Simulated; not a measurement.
# K2S under a change: biaxial strain −3.00 %, plane normal [001], relaxed out of plane

Start from K2S in the anti-fluorite structure (space group Fm-3m, No. 225; a = 7.336 Å). Axes: x, y, z lie along the cube axes.

The change: compressive biaxial strain of 3.00 % in the plane normal to [001], as in epitaxy on a mismatched substrate; the out-of-plane cell vector and the atoms relax.

The values are results of DFT with PBEsol, PAW potentials and a 420 eV plane-wave cutoff, no SOC, not measurements. Γ-centred 8×8×8 mesh, Fermi–Dirac width 0.05 eV.

| quantity | base | changed | shift |
|---|---|---|---|
| volume per atom | 32.90 Å³ | 31.61 Å³ | -1.29 Å³ |
| space group | Fm-3m (No. 225) | I4/mmm (No. 139) | – |
| energy relative to the base (free energy F) | 0 meV/atom | +7.7 meV/atom | +7.7 meV/atom |
| pressure (mean of the normal stresses, compression positive) | 0.01 GPa | 0.85 GPa | +0.84 GPa |
| band gap | 2.35 eV | 2.39 eV | +0.048 eV |
| gap character | – | indirect, M → Γ | – |
| smallest direct gap | 2.58 eV | 2.69 eV | +0.11 eV |
| electron mass | 0.35 mₑ (at Γ) | 0.35 mₑ (at Γ) | – |
| valley order (the lowest conduction-band minima on the path, energy above the VBM, named in the base's zone) | Γ 2.35 eV; X along ⟨100⟩ 3.42 eV | Γ 2.39 eV; X along [001] 3.31 eV; X along [100] 3.42 eV | – |
| out-of-plane strain | – | +2.11 % | – |
| ratio −ε⊥/ε∥ | – | 0.70 | – |

Final structure (turned so that z lies along the plane normal):

```yaml
crystal:
  lattice:
    - [5.03170, 0.00000, 0.00000]
    - [0.00000, 5.03170, 0.00000]
    - [2.51585, -2.51585, 3.74555]
  atoms:
    - { symbol: K, position: [0.75000, 0.75000, 0.50000] }
    - { symbol: K, position: [0.25000, 0.25000, 0.50000] }
    - { symbol: S, position: [0.00000, 0.00000, 0.00000] }
```

Masses are band curvatures over ±0.01 Å⁻¹ around the edge. No phonon test of stability was made. k-point labels follow each cell's own Brillouin zone.
